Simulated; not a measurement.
TiSe2: thickness series

Consider TiSe2 in the CdI2 type structure (space group P-3m1, No. 164; a = 3.543 Å, c = 6.075 Å; layered, stacked along the Cartesian z axis).

Free-standing slabs (3 atom(s) a layer) normal to the stacking axis with 15 Å of vacuum; in-plane cell relaxed.

Method: r2SCAN+rVV10 (PAW; 500 eV plane waves; scalar-relativistic without spin-orbit coupling).

Notes on the quantities. excess energy per area of both faces: slab less bulk energy over the cell's area: twice a surface energy; uncertain by up to 0.2 J/m².

| variant | excess energy per area of both faces | thickness between the outermost nuclei | shortest interatomic distance | in-plane lattice parameter a |
|---|---|---|---|---|
| base | – | – | 2.549 Å | 3.543 Å |
| 1 layer | 0.35 J/m² | 3.05 Å | 2.550 Å | 3.541 Å |
| 2 layers | 0.4 J/m² | 9.15 Å | 2.547 Å | 3.541 Å |
| 3 layers | 0.4 J/m² | [?] | 2.547 Å | 3.541 Å |
| 4 layers | 0.4 J/m² | 21.32 Å | 2.547 Å | 3.542 Å |

### Question
Complete the table.

### Answer

- 3 layers, thickness between the outermost nuclei: 15.24 Å

The excess energy carries the mismatch between the slab's and the bulk's meshes. Whether these cells are dynamically stable was not tested. All final runs are without spin polarisation.
